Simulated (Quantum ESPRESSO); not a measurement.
Worked example: self-consistent single point of the (001) slab of PbTe (cut from a parent of space group no. 225; 4 atoms in the cell) in Quantum ESPRESSO.

Method: PBE, GBRV 1.5 ultrasoft (PBE) pseudopotentials (plane waves; Quantum ESPRESSO).

The change in words: vacuum of 5 angstrom (first run: 14 Å). Reference geometry:
```xyz
4
Lattice="4.5542 0.0000 0.0000 0.0000 4.5542 0.0000 0.0000 0.0000 17.2203" Properties=species:S:1:pos:R:3 pbc="T T T"
Pb     0.0000     0.0000    10.2203
Pb    -2.2771     2.2771     7.0000
Te    -2.2771     2.2771    10.2203
Te     0.0000     0.0000     7.0000
```

Reference input (self-consistent single point, DFT, PBE, plane waves, GBRV 1.5 ultrasoft (PBE) pseudopotentials): ecutwfc = 40 Ry; ecutrho = 200 Ry; occupations = smearing; smearing = fermi-dirac; degauss = 0.0036749 Ry; mixing_mode = local-TF; potentials = {Pb: pb_pbe_v1.uspp.F.UPF, Te: te_pbe_v1.uspp.F.UPF}; K_POINTS = automatic 4 4 1 0 0 0; conv_thr = 1e-10 Ry; mixing_beta = 0.4. This run's input differs from it in these lines:

```diff
@@ -11,3 +11,3 @@
     celldm(1) = 8.60620206,
-    celldm(3) = 3.7811873244,
+    celldm(3) = 1.8049910347,
     nat = 4,
@@ -29,6 +29,6 @@
 ATOMIC_POSITIONS {alat}
-Pb    0.00000000    0.00000000    2.24414602
-Pb   -0.50000000    0.50000000    1.53704130
-Te   -0.50000000    0.50000000    2.24414602
-Te    0.00000000    0.00000000    1.53704130
+Pb    0.00000000    0.00000000    1.25604814
+Pb   -0.50000000    0.50000000    0.54894290
+Te   -0.50000000    0.50000000    1.25604814
+Te    0.00000000    0.00000000    0.54894290
 K_POINTS {automatic}
```

The program printed (abridged):

```
     Self-consistent Calculation

     iteration #  1     ecut=    40.00 Ry     beta= 0.40

---- Real-time Memory Report at c_bands before calling an iterative solver
           213 MiB given to the printing process from OS
            51 MiB allocation reported by mallinfo(arena+hblkhd)
------------------

     Threshold (ethr) on eigenvalues was too large:
     Diagonalizing with lowered threshold

---- Real-time Memory Report at c_bands before calling an iterative solver
           234 MiB given to the printing process from OS
            64 MiB allocation reported by mallinfo(arena+hblkhd)
------------------

   [... lines left out ...]
           255 MiB given to the printing process from OS
            85 MiB allocation reported by mallinfo(arena+hblkhd)
------------------

     negative rho (up, down):  2.821E-02 0.000E+00

     total energy              =    -381.43225154 Ry
     estimated scf accuracy    <          1.9E-10 Ry

     iteration # 15     ecut=    40.00 Ry     beta= 0.40

---- Real-time Memory Report at c_bands before calling an iterative solver
           255 MiB given to the printing process from OS
            85 MiB allocation reported by mallinfo(arena+hblkhd)
------------------

     negative rho (up, down):  2.821E-02 0.000E+00
     End of self-consistent calculation

     the Fermi energy is     5.5246 ev

!    total energy              =    -381.43225154 Ry
     estimated scf accuracy    <          1.5E-11 Ry
     smearing contrib. (-TS)   =      -0.00000001 Ry
     internal energy E=F+TS    =    -381.43225153 Ry

     convergence has been achieved in  15 iterations

     negative rho (up, down):  2.821E-02 0.000E+00

     Forces acting on atoms (cartesian axes, Ry/au):

     atom    1 type  1   force =     0.00000000    0.00000000   -0.01204724
     atom    2 type  1   force =     0.00000000    0.00000000    0.01204724
     atom    3 type  2   force =     0.00000000    0.00000000   -0.00878228
     atom    4 type  2   force =     0.00000000    0.00000000    0.00878228

     Total force =     0.021084     Total SCF correction =     0.000008

     negative rho (up, down):  2.821E-02 0.000E+00
          total   stress  (Ry/bohr**3)                   (kbar)     P=       -6.18
   0.00016456   0.00000000   0.00000000           24.21        0.00        0.00
   0.00000000   0.00016456   0.00000000            0.00       24.21        0.00
   0.00000000   0.00000000  -0.00045522            0.00        0.00      -66.97

   JOB DONE.
```

The run converged in 15 iterations. Against the reference run the free energy goes down by 127 meV/atom, the largest force goes from 0.617 to 0.310 eV/Å and the gap on the mesh goes from 1.310 to 1.583 eV. These shifts are artefacts of the thin vacuum, not properties of an isolated slab: at 5 Å the two-layer slab interacts with its periodic images, and the single k-point along the surface normal doesn't sample the resulting dispersion, so the size of the shifts isn't converged either.

The starting cell has typed, rounded lattice constants, without a prior relaxation at this level. The slab is cut from that crystal, and its faces are unrelaxed. Its lattice was rescaled by up to half a per cent. Spin-orbit coupling is off. Spin polarisation is off, though cut faces can carry moments; a gap of a slab can lie between surface states.

Cost on one core of a shared machine: roughly 40 s.
